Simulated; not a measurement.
```
CELL_PARAMETERS angstrom
      4.17207     0.00000     0.00000
      0.00000     4.17207     0.00000
      0.00000     0.00000    41.82296
ATOMIC_POSITIONS crystal
  Sr 0.00000 0.00000 0.99965
  O  0.50000 0.50000 0.99956
  Zr 0.50000 0.50000 0.04947
  O  0.50000 0.00000 0.04950
  O  0.00000 0.50000 0.04950
  Sr 0.00000 0.00000 0.09930
  O  0.50000 0.50000 0.09931
  Zr 0.50000 0.50000 0.14919
  O  0.50000 0.00000 0.14919
  O  0.00000 0.50000 0.14919
  Sr 0.00000 0.00000 0.19907
  O  0.50000 0.50000 0.19907
  Zr 0.50000 0.50000 0.24895
  O  0.50000 0.00000 0.24895
  O  0.00000 0.50000 0.24895
  Sr 0.00000 0.00000 0.29883
  O  0.50000 0.50000 0.29883
  Zr 0.50000 0.50000 0.34871
  O  0.50000 0.00000 0.34871
  O  0.00000 0.50000 0.34871
  Sr 0.00000 0.00000 0.39859
  O  0.50000 0.50000 0.39859
  Zr 0.50000 0.50000 0.44847
  O  0.50000 0.00000 0.44847
  O  0.00000 0.50000 0.44847
  Sr 0.00000 0.00000 0.49835
  O  0.50000 0.50000 0.49835
  Zr 0.50000 0.50000 0.54822
  O  0.50000 0.00000 0.54823
  O  0.00000 0.50000 0.54823
  Sr 0.00000 0.00000 0.59812
  O  0.50000 0.50000 0.59811
  Zr 0.50000 0.50000 0.64796
  O  0.50000 0.00000 0.64795
  O  0.00000 0.50000 0.64795
  Sr 0.00000 0.00000 0.69784
  O  0.50000 0.50000 0.69787
  Zr 0.50000 0.50000 0.74751
  O  0.50000 0.00000 0.74681
  O  0.00000 0.50000 0.74681
  Ba 0.00000 0.00000 0.79840
  O  0.50000 0.50000 0.79863
  Hf 0.50000 0.50000 0.84908
  O  0.50000 0.00000 0.84905
  O  0.00000 0.50000 0.84905
  Ba 0.00000 0.00000 0.89969
  O  0.50000 0.50000 0.89956
  Hf 0.50000 0.50000 0.95026
  O  0.50000 0.00000 0.95090
  O  0.00000 0.50000 0.95090
```

The numbers are results of PBE (plane waves to 420 eV, PAW), not measurements. No spin–orbit coupling; PBE gaps are too small against experiment. Its k-point mesh 6×6×1, Fermi–Dirac width 0.01 eV.

**Question.** This cell holds two materials in layers. Name them, and give its gap.

**Answer.** A (001) superlattice of 8 unit cells of SrZrO3 and 2 of BaHfO3 (both in the cubic perovskite type), in-plane lattice that of SrZrO3; the cell holds Sr8O30Zr8Ba2Hf2 (SrZrO3 held in this type, which need not be the stable form; untilted, as the cell's symmetry holds it, where a distortion can lie lower; ending in P4mm with a mean c/a of 1.00, so no longer cubic).
* **strain of bulk BaHfO3 held on this lattice, in plane and along the normal**: -0.81 %, then +0.42 %
* **PBE gap of the superlattice over the mesh and listed points off it**: 3.31 eV
